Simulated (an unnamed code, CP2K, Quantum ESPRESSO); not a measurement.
# Bi (R-3m, 2 atoms in the cell) computed with different codes at matched settings

Zone-centre phonon calculation.

```yaml
crystal:
  lattice:
    - [4.16582, -2.27500, 0.00000]
    - [4.16582, 2.27500, 0.00000]
    - [2.92342, 0.00000, 3.73943]
  atoms:
    - { symbol: Bi, position: [0.23400, 0.23400, 0.23400] }
    - { symbol: Bi, position: [0.76600, 0.76600, 0.76600] }
```

Shared settings, as the unnamed code writes them: kpoints.mp_grid.grid = 6 6 6; scf.occupations.method = fermi_dirac; scf.occupations.width = 0.1 eV. Potentials and cutoffs stand in the table.

| code | model | highest zone-centre frequency (cm⁻¹) | cutoff |
|---|---|---|---|
| CP2K | PBE, GPW, DZVP-MOLOPT-SR-GTH basis, GTH-PBE potentials (GTH_POTENTIALS) | 110 | grid 400 Ry |
| unnamed code | PBE, default PAW files | 108 | default |
| Quantum ESPRESSO | PBE, PseudoDojo standard norm-conserving (PBE) pseudopotentials | 108 | 70 Ry |

Spin-orbit coupling is off in all three runs.

The spread over the programs that give each value: highest zone-centre frequency within 3 cm⁻¹.

CP2K uses small atom-centred bases, whose incompleteness enters pressures, forces and empty levels differently from a plane-wave cutoff.

The starting cell has typed, rounded lattice constants, without a prior relaxation at this level.

Keys are those of the unnamed code.
